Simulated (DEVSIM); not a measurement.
Device: Schottky contact on p-type GaP, at 250 K.

```csv
layer (left to right),material,thickness (μm),Na (cm⁻³),τn (s),τp (s)
1,GaP,4.60,1.6e16,2.9e-7,2.9e-7
2,GaP,7.00,1.3e18,2.9e-7,2.9e-7
```

Left contact: Schottky, work function 5.16 eV, emission velocity 2e6 cm/s. Right contact: ohmic. Voltage is applied to the left contact. Recombination: SRH at mid-gap. Mobility is μmin + (μ − μmin)/(1 + (N/Nref)^α).

This is a model device: material constants are rounded textbook-type values typed into the input, and sizes, dopings and lifetimes were drawn at random. Values at 300 K; Nc and Nv go as T^1.5, mobilities as T to minus their exponent, the gap by Varshni's rule with the affinity fixed.

```csv
parameter,GaP
gap (eV),2.26
affinity (eV),3.8
permittivity,11.1
Nc (cm⁻³),1.8e19
Nv (cm⁻³),1.9e19
μn (cm²/Vs),250
μp (cm²/Vs),150
"μn,min",10
"μp,min",10
"Nref,n",4.4e18
"Nref,p",1e18
αn,0.8
αp,0.85
T exponent of μn,1.6
T exponent of μp,1.98
Varshni α (eV/K),0.00058
Varshni β (K),372
```

Model (solved in DEVSIM): 1D drift-diffusion, Boltzmann statistics, complete ionisation; no tunnelling, impact ionisation, image-force lowering or self-heating. Metal contacts follow the ideal Schottky-Mott rule: no Fermi-level pinning, no interface dipoles.

Problem. Tabulate band edges, carrier densities and field at zero bias.

Solution. Energies count from the Fermi level of the right contact; mesh points crowd at the junctions.

```csv
x (μm),Ec (eV),Ev (eV),n (cm⁻³),p (cm⁻³),field (V/cm)
0.000,1.360,-0.919,< 1e2,< 1e2,62000
0.03240,1.549,-0.730,< 1e2,27000,54000
0.1028,1.866,-0.414,< 1e2,6.7e10,36000
0.2725,2.128,-0.151,< 1e2,1.3e16,1500
0.8588,2.133,-0.147,< 1e2,1.6e16,≈ 0
1.956,2.133,-0.147,< 1e2,1.6e16,≈ 0
3.454,2.133,-0.147,< 1e2,1.6e16,≈ 0
4.231,2.133,-0.147,< 1e2,1.6e16,≈ 0
4.456,2.133,-0.146,< 1e2,1.6e16,100
4.549,2.141,-0.139,< 1e2,2.3e16,2900
4.592,2.180,-0.100,< 1e2,1.4e17,25000
4.630,2.228,-0.052,< 1e2,1.3e18,≈ 0
4.703,2.228,-0.052,< 1e2,1.3e18,≈ 0
4.862,2.228,-0.052,< 1e2,1.3e18,≈ 0
5.467,2.228,-0.052,< 1e2,1.3e18,≈ 0
6.581,2.228,-0.052,< 1e2,1.3e18,≈ 0
8.971,2.228,-0.052,< 1e2,1.3e18,≈ 0
10.45,2.228,-0.052,< 1e2,1.3e18,≈ 0
11.24,2.228,-0.052,< 1e2,1.3e18,≈ 0
11.46,2.228,-0.052,< 1e2,1.3e18,≈ 0
11.55,2.228,-0.052,< 1e2,1.3e18,≈ 0
11.60,2.228,-0.052,< 1e2,1.3e18,≈ 0
```
